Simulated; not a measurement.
The Bader charge of Si in a series of structures.

Cell A: a periodic stack of composition Ga4Si7P5, 3.22 g/cm³, strained in plane, with a, b and their angle held at those of Si (diamond, Fd-3m); spin state with PBE: run without spin, k-point mesh 12×12×2.
```
CELL_PARAMETERS angstrom
      3.86767     0.00000     0.00000
      0.00000     3.86767     0.00000
      0.00000     0.00000    21.71224
ATOMIC_POSITIONS crystal
  P  0.00000 0.00000 0.99525
  Ga 0.50000 0.00000 0.05964
  P  0.50000 0.50000 0.12264
  Ga 0.00000 0.50000 0.18660
  P  0.00000 0.00000 0.25030
  Ga 0.50000 0.00000 0.31400
  P  0.50000 0.50000 0.37796
  Ga 0.00000 0.50000 0.44097
  P  0.00000 0.00000 0.50536
  Si 0.50000 0.00000 0.56382
  Si 0.50000 0.50000 0.62542
  Si 0.00000 0.50000 0.68764
  Si 0.00000 0.00000 0.75030
  Si 0.50000 0.00000 0.81297
  Si 0.50000 0.50000 0.87518
  Si 0.00000 0.50000 0.93679
```

Cell B: a periodic stack of composition Ga5Si7P4, 3.32 g/cm³, strained in plane, with a, b and their angle held at those of Si (diamond, Fd-3m); spin state with PBE: run without spin, k-point mesh 12×12×2.
```yaml
crystal:
  lattice:
    - [3.86767, 0.00000, 0.00000]
    - [0.00000, 3.86767, 0.00000]
    - [0.00000, 0.00000, 22.39952]
  atoms:
    - { symbol: Ga, position: [0.00000, 0.00000, 0.00240] }
    - { symbol: P, position: [0.50000, 0.00000, 0.06425] }
    - { symbol: Ga, position: [0.50000, 0.50000, 0.12663] }
    - { symbol: P, position: [0.00000, 0.50000, 0.18846] }
    - { symbol: Ga, position: [0.00000, 0.00000, 0.25030] }
    - { symbol: P, position: [0.50000, 0.00000, 0.31214] }
    - { symbol: Ga, position: [0.50000, 0.50000, 0.37398] }
    - { symbol: P, position: [0.00000, 0.50000, 0.43636] }
    - { symbol: Ga, position: [0.00000, 0.00000, 0.49821] }
    - { symbol: Si, position: [0.50000, 0.00000, 0.56718] }
    - { symbol: Si, position: [0.50000, 0.50000, 0.62741] }
    - { symbol: Si, position: [0.00000, 0.50000, 0.68930] }
    - { symbol: Si, position: [0.00000, 0.00000, 0.75030] }
    - { symbol: Si, position: [0.50000, 0.00000, 0.81131] }
    - { symbol: Si, position: [0.50000, 0.50000, 0.87320] }
    - { symbol: Si, position: [0.00000, 0.50000, 0.93342] }
```

All numbers come from an electronic-structure code, plane waves with PAW, its PAW set soft_1, cutoff 420 eV, 500 eV for r2SCAN. The structures are at rest with PBE, within the held lattices; other levels are single points on them. Neutral cells; Fermi-Dirac smearing of at most 0.10 eV in the solids, energies taken to zero width. The lattices are those relaxed with PBE or held as stated, so at other levels the solids can be strained, which adds to the spread. Cells are local rest points, mostly with their start's symmetry. No correction for cell size. A dispersion term ran beside these levels; it doesn't touch the electrons. Electrons of density maxima off the nuclei are shared among the atoms. Mean over the atoms, with the range where they differ; positive means electrons lost.

**Question.** What does PBE give for the Bader charge of Si of each cell (e)?

**Answer.** 
```tsv
system	PBE
A	0.21 (0.01 to 0.65)
B	-0.03 (-0.10 to 0.01)
```

With PBE the value of A exceeds that of B by 0.24 e.

**Question.** How do the other levels compare?

**Answer.** 
| cell | r2SCAN |
|---|---|
| A | 0.23 (0.01 to 0.70) |
| B | -0.03 (-0.11 to 0.01) |

With r2SCAN the value of A exceeds that of B by 0.26 e.
